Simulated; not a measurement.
Base system: Ti in the hcp (Mg type) structure (space group P6_3/mmc, No. 194; a = 2.940 Å, c = 4.654 Å; relaxed with 0.1 eV smearing). Axes: x lies along a and z along c of the hexagonal cell.

Computed with PBE (PAW, no spin-orbit coupling).

Base values:

```
Property                 Result
-----------  ------------------
Pressure                0.0 GPa
Space group  P6_3/mmc (No. 194)
```

One thing is altered: uniaxial strain ε_zz = −1.57 %, all other strain components held at zero; the atoms relax in the strained cell.

Question: Predict the new pressure, energy relative to the base and space group.

Answer: The pressure goes from zero to 1.8 GPa; the energy goes up by 2.6 meV/atom; the space group is still P6_3/mmc (No. 194).

No symmetry-breaking start was tried, so stability is untested. Run without spin polarisation: Ti.
